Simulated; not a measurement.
I vacancy (V_I) in NaI (Fm-3m) (start: the I site; 64-site cell, 2×2×2 shifted sampling), charge +1. These are PBE, PAW (plane waves to 420 eV) values and carry that method's errors.

- total energy of the defect cell = -280550.0575 eV
- total energy of the perfect cell = -288060.3193 eV
- μ(I) in solid iodine, atoms added −1 = -7512.9084 eV
- Δμ(I), Na-rich = -2.561 eV
- valence-band maximum on the cell's zero = 2.812 eV
- image correction with alignment = -0.021 eV
- Fermi level above the maximum = 2.30 eV

Work out the formation energy.

E_f = E(defect) − E(perfect) − Σ n μ + q (E_VBM + E_F) + E_corr = 7510.262 − (7515.469) + (5.112) + (-0.021) = -0.12 eV.
